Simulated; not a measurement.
# Na, response to strain

Base system: Na in the bcc (W type) structure (space group Im-3m, No. 229; a = 4.173 Å; relaxed with 0.1 eV smearing).

Strains are applied to the cell and any free atomic positions relax.

Method: DFT with PBEsol, PAW potentials and a 420 eV plane-wave cutoff, without spin-orbit coupling.

Notes on the quantities. energy relative to the base: free energy F.

```tsv
isotropic strain (%)	energy relative to the base (meV/atom)
-3	7.8
-2.5	5.3
-1.5	?
-0.5	0.2
0	0.0
1	0.8
2	3.0
2.5	4.7
3	6.7
```

### Question
Fit ΔE = Aε² + Bε³ (ε in %) to the rows shown and predict the withheld row.

### Answer
Least squares on the printed values gives A = 0.803 and B = -0.020 meV/atom (largest residual 0.0 meV/atom); this predicts 1.9 meV/atom, and the run gives 1.9 meV/atom, in agreement.

No phonon test of stability was made.
